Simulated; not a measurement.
Here is the system:

```yaml
crystal:
  lattice:
    - [0.00000, 2.09317, 2.09317]
    - [2.09317, 0.00000, 2.09317]
    - [2.09317, 2.09317, 0.00000]
  atoms:
    - { symbol: Ni, position: [0.00000, 0.00000, 0.00000] }
    - { symbol: O, position: [0.50000, 0.50000, 0.50000] }
```

Space group of this cell: Fm-3m, rock salt. The cell is taken as given; by PBEsol+U its mean pressure is 2.2 GPa.

Signs of the converged moments (0: under 0.4 μB), in the order of the atoms: + 0.

All runs by the program, plane waves and PAW, couplings at constrained moments in the imposed ferromagnetic order; the base is PBEsol+U (Ni 6.2 eV), and U stays unless a row says otherwise.

Convention: E = −Σ J_ij e_i·e_j over ordered pairs i ≠ j of unit vectors, so each pair counts twice and J > 0 favours parallel moments.

```json
[
 {"run": "base (gap)", "moment of Ni1 (μB, in a sphere of 0.41 times the shortest bond)": "1.72", "J to Ni1 at 4.19 Å in the base (meV)": "-10.7"},
 {"run": "LDA in place of PBEsol (gap)", "moment of Ni1 (μB, in a sphere of 0.41 times the shortest bond)": "1.69", "J to Ni1 at 4.19 Å in the base (meV)": "[?]"},
 {"run": "PBE in place of PBEsol (gap)", "moment of Ni1 (μB, in a sphere of 0.41 times the shortest bond)": "1.73", "J to Ni1 at 4.19 Å in the base (meV)": "[?]"},
 {"run": "PBE without U in place of PBEsol+U (metal)", "moment of Ni1 (μB, in a sphere of 0.41 times the shortest bond)": "[?]", "J to Ni1 at 4.19 Å in the base (meV)": "[?]"},
 {"run": "U_eff moved by +1 eV (gap)", "moment of Ni1 (μB, in a sphere of 0.41 times the shortest bond)": "1.73", "J to Ni1 at 4.19 Å in the base (meV)": "-8.7"},
 {"run": "U_eff moved by -1 eV (gap)", "moment of Ni1 (μB, in a sphere of 0.41 times the shortest bond)": "1.69", "J to Ni1 at 4.19 Å in the base (meV)": "-13.2"},
 {"run": "lattice scaled by 0.98 (gap)", "moment of Ni1 (μB, in a sphere of 0.41 times the shortest bond)": "1.70", "J to Ni1 at 4.19 Å in the base (meV)": "-13.2"},
 {"run": "lattice scaled by 1.02 (gap)", "moment of Ni1 (μB, in a sphere of 0.41 times the shortest bond)": "1.73", "J to Ni1 at 4.19 Å in the base (meV)": "-8.8"}
]
```

### Question
Fill in the missing entries.

### Answer

- LDA in place of PBEsol (gap), J to Ni1 at 4.19 Å in the base (meV): -13.3
- PBE in place of PBEsol (gap), J to Ni1 at 4.19 Å in the base (meV): -9.6
- PBE without U in place of PBEsol+U (metal), moment of Ni1 (μB, in a sphere of 0.41 times the shortest bond): 1.41
- PBE without U in place of PBEsol+U (metal), J to Ni1 at 4.19 Å in the base (meV): -34.0
